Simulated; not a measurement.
The starting structures come from a database of crystals and need not be the phases stable at ambient conditions.

Data:

```yaml
crystal:
  lattice:
    - [4.84693, 0.00000, 0.00000]
    - [0.00000, 7.08994, 0.00000]
    - [0.00000, 0.00000, 4.98540]
  atoms:
    - { symbol: Al, position: [0.74785, 0.39040, 0.03051] }
    - { symbol: Al, position: [0.25215, 0.60960, 0.96949] }
    - { symbol: Al, position: [0.75215, 0.10960, 0.53051] }
    - { symbol: Al, position: [0.24785, 0.89040, 0.46949] }
    - { symbol: Al, position: [0.75215, 0.89040, 0.96949] }
    - { symbol: Al, position: [0.24785, 0.10960, 0.03051] }
    - { symbol: Al, position: [0.74785, 0.60960, 0.46949] }
    - { symbol: Al, position: [0.25215, 0.39040, 0.53051] }
    - { symbol: O, position: [0.89298, 0.65400, 0.10198] }
    - { symbol: O, position: [0.10702, 0.34600, 0.89802] }
    - { symbol: O, position: [0.60702, 0.84600, 0.60198] }
    - { symbol: O, position: [0.39298, 0.15400, 0.39802] }
    - { symbol: O, position: [0.60702, 0.15400, 0.89802] }
    - { symbol: O, position: [0.39298, 0.84600, 0.10198] }
    - { symbol: O, position: [0.89298, 0.34600, 0.39802] }
    - { symbol: O, position: [0.10702, 0.65400, 0.60198] }
    - { symbol: O, position: [0.95060, 0.00000, 0.25000] }
    - { symbol: O, position: [0.04940, 0.00000, 0.75000] }
    - { symbol: O, position: [0.54940, 0.50000, 0.75000] }
    - { symbol: O, position: [0.45060, 0.50000, 0.25000] }
```

Space group of this cell: Pbcn. The cell is taken as given; by r2SCAN its mean pressure is -7.3 GPa.

These are r2SCAN (plane waves, PAW) values and carry that method's errors.

The current runs along the normal of the first two printed vectors; no spin-orbit coupling. Scaled by the factor s: the length along the current (ions clamped). Meshes 6×4×6 and 6×4 across the current in all rows.

```tsv
s	mean pressure (GPa)	slowest mid-gap decay constant κ (1/Å)
0.97	0.4	?
1.00	-7.3	0.376
1.03	-13.6	0.358
```

### Question
Take the slope of the slowest mid-gap decay constant κ against ln s from the two given rows, extrapolate to s = 0.97, and say what the run there gives.

### Answer
Slope = (0.358 − 0.376) / ln 1.03 = -0.609 1/Å. The line gives 0.376 + (-0.609) × ln 0.97 = 0.395 1/Å. The run gives 0.395 1/Å, as the line does.
